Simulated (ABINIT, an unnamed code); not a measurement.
An unnamed-code input for a self-consistent single point of LaH3 (I4/mmm, 4 atoms in the cell) (DFT, PBEsol, plane waves, PAW files made with PBE):

Unnamed-code input:
```yaml
# LaH3
crystal:
  lattice:
    - [-1.89546500, 1.89546500, 3.08580700]
    - [1.89546500, -1.89546500, 3.08580700]
    - [1.89546500, 1.89546500, -3.08580700]
  atoms:
    - { symbol: La, position: [0.00000000, 0.00000000, 0.00000000] }
    - { symbol: H, position: [0.75000000, 0.25000000, 0.50000000] }
    - { symbol: H, position: [0.25000000, 0.75000000, 0.50000000] }
    - { symbol: H, position: [0.50000000, 0.50000000, 0.00000000] }
basis:
  ecutwfc: 420.0
kpoints:
  mp_grid: { grid: [6, 6, 6] }
hamiltonian:
  xc: pbesol
  pseudopotentials: { paw: { folder: ./paw }, kind: paw }
scf:
  occupations: { method: fermi_dirac, width: 0.05 }
output:
  forces: true
  eigenvalues: true
  stress: true
```

Question: Translate this input to ABINIT.

Answer: This is the input that was run; spellings and numerical settings could be chosen otherwise.

```
# LaH3, PseudoDojo nc-sr-04 PBEsol standard
pp_dirpath "./"
pseudos "La.upf, H.upf"
acell 7.7242841342 7.7242841342 7.7242841342
rprim
        -0.4637206072    0.4637206072    0.7549346971
         0.4637206072   -0.4637206072    0.7549346971
         0.4637206072    0.4637206072   -0.7549346971
natom 4
ntypat 2
znucl 57 1
typat 1 2 2 2
xcart
         0.0000000000    0.0000000000    0.0000000000
         0.0000000000    3.5819097288    2.9156650517
         3.5819097288    0.0000000000    2.9156650517
         0.0000000000    0.0000000000    5.8313301035
ecut 55 Ha
occopt 3
tsmear 0.05 eV
nband 12
kptopt 1
ngkpt 6 6 6
nshiftk 1
shiftk 0 0 0
nstep 80
tolvrs 1.0e-11
prtwf 0
prtden 0
prtvol 1
```

Basis, cutoffs, solver keys and any potentials are the target program's own. This input uses DFT, PBEsol, plane waves, norm-conserving pseudopotentials (PseudoDojo nc-sr-04 PBEsol standard). Both were run: pressure -4.79 GPa in the unnamed code and -4.80 in ABINIT; gap on the mesh 0.320 eV in the unnamed code and 0.321 in ABINIT. The unnamed code's pressure is the one without its finite-basis correction.

On the unnamed code: the starting cell comes from a database of computed structures (which also holds hypothetical and non-ambient phases and stackings), without a prior relaxation at this level. Its lattice was rescaled by a random factor within 2.5 % of one. With a pressure of about -5 GPa the cell is away from its equilibrium volume at this level.

On ABINIT: the starting cell comes from a database of computed structures (which also holds hypothetical and non-ambient phases and stackings), without a prior relaxation at this level. Its lattice was rescaled by a random factor within 2.5 % of one. With a pressure of about -5 GPa the cell is away from its equilibrium volume at this level.
